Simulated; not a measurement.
What I → Rh does to PbI2

Take PbI₂ in the CdI2 type structure (space group P-3m1, No. 164; a = 4.439 Å, c = 6.741 Å; layered) as the base.

Now apply this change: full substitution I → Rh; the structure is relaxed again.

All numbers come from PBEsol-D3(BJ)/PAW, no SOC. Settings: 18×18×8 k-points, 0.05 eV Fermi–Dirac smearing, for the changed cell.

The volume per atom decreases by 21.805 Å³ to 16.54 Å³ and the density increases by 7.17 g/cm³, from 6.65 g/cm³ to 13.82 g/cm³. The lattice parameter a falls by 1.410 Å, from 4.439 Å to 3.029 Å and the c/a ratio grows by 0.543, from 1.519 to 2.062. The space group remains P-3m1 (No. 164) and the band gap becomes zero (base: 1.92 eV).

Final structure:

```
Rh2Pb
1.0
    3.02895     0.00000     0.00000
   -1.51448     2.62315     0.00000
    0.00000     0.00000     6.24534
Pb Rh
1 2
Direct
  0.00000   0.00000   0.00000
  0.33333   0.66667   0.33818
  0.66667   0.33333   0.66182
```

Cost of the whole job for the changed cell (relaxation, final SCF and bands): around 4 core-minutes (rough).

Spin-orbit coupling, missing from the scalar runs, can matter with I and Pb. No phonon test of stability was made. As relaxed here, Rh2Pb is a hypothetical phase, not in the database extracts checked. The final runs are not spin-polarised. Rh2Pb changed shape or symmetry markedly on relaxing and may have left the parent's structure type. Rh2Pb has a high density of states at the Fermi level and may be magnetic at this level. The D3 term's C6 switches between coordination references near this geometry, which can add small steps to energies.
